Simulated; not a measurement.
System: LiAlO2 (R-3m, No. 166; structure not from a measured cell). Method: r²SCAN-D4 (PAW).

Run with plane-wave cutoff 500 eV, 16×16×16 k mesh, gaussian smearing 0.02 eV, scalar-relativistic PAW data made under PBE.

Cell (relaxed at this level):

```xyz
4
Lattice="1.3950 0.8054 4.6970 -1.3950 0.8054 4.6970 0.0000 -1.6109 4.6970" Properties=species:S:1:pos:R:3 pbc="T T T"
Li     0.0000     0.0000     0.0000
Al     0.0000     0.0000     7.0455
O      0.0000     0.0000     3.3646
O      0.0000     0.0000    10.7264
```

What does this level give for the band gap?


band gap: 7.58 eV (on the SCF k mesh)

Note: the relaxation could not lower the start's symmetry, so the cell can be a saddle point above a distorted one.

The computed numbers hold no vibrational or temperature effects.
